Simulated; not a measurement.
**TaCo3 under a change: ↑↑↓↓↑↓ start, q = (0, 0, 1/2), 8 atoms**

Start from TaCo3 in the Cu3Au type structure (space group Pm-3m, No. 221; a = 3.589 Å; non-magnetic).

Perturbation: the moments start antiparallel in the pattern ↑↑↓↓↑↓ in a 8-atom cell (cell doubled with q = (0, 0, 1/2) in the reciprocal basis of the base), and the cell is relaxed again.

The values are results of DFT with PBEsol, PAW potentials and a 420 eV plane-wave cutoff, no spin-orbit coupling, not measurements. k-mesh 13×13×13 (Γ-centred); smearing 0.05 eV (Fermi–Dirac).

The volume per atom is still 11.56 Å³ and the shortest interatomic distance is still 253.8 pm. The energy is nearly the same and the band gap remains zero.

Final structure (reduced to 4 atoms, as the moments vanished; still cubic within the tolerance, the small difference between the cell edges being relaxation noise):

```
TaCo3
1.0
    3.58880     0.00000     0.00000
    0.00000     3.58880     0.00000
    0.00000     0.00000     3.59029
Ta Co
1 3
Direct
  0.00000   0.00000   0.00000
  0.50000   0.00000   0.50000
  0.00000   0.50000   0.50000
  0.50000   0.50000   0.00000
```

Stability against distortions was not tested. Seeded moments were not kept for ↑↑↓↓↑↓ start, q = (0, 0, 1/2), 8 atoms and the base. All final runs are without spin polarisation.
